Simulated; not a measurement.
SnSe (Fm-3m, No. 225; start mp-2693; another space group than a measured phase of this formula) was calculated with G0W0@HSE06 (plane waves, hard PAW, contour deformation).

The cell is the one relaxed with PBEsol. Conventional cell: a = 5.9329 Å, b = 5.9329 Å, c = 5.9329 Å, α = 90.00°, β = 90.00°, γ = 90.00°.

The quasiparticle gap at Γ at a fixed k mesh 2×2×2:

| response cutoff | value (eV) |
|---|---|
| 150 eV, 400 empty bands | 7.223 |
| 200 eV, 616 empty bands | 7.235 |
| 250 eV, 861 empty bands | 7.245 |
| 300 eV, 1132 empty bands | 7.254 |

**Question.** Taking the value to converge with the response cutoff E as E^(−3/2), extrapolate from the last two rows.

**Answer.** With y = y∞ + c/w and weights w = 3953 and 5196 for the last two rows, y∞ = (w2 y2 − w1 y1)/(w2 − w1) = (5196 × 7.254 − 3953 × 7.245)/1243 = 7.283 eV, which lies 0.029 beyond the last row. Successive pairs of rows give 7.257, 7.270, 7.283. These limits still climb from pair to pair with no sign of settling, so the rows don't yet follow the assumed law, and the true limit may well lie higher than 7.283 eV.

The other settings are not extrapolated, so this is the limit in one setting alone.

The smallest gap on this mesh is 1.10 eV, away from Γ. A 2×2×2 mesh is coarse for the hybrid's exchange and can miss the band edges, so neither gap is a converged value for the crystal.

Spin–orbit coupling is not included.

Note: filled d or f shells below the valence bands can shift G0W0 gaps through exchange with them, which wasn't tested here. Note: GW on a hybrid start was not checked against another program.

A start named mp-… is a Materials Project structure, which can be a computed phase never made.
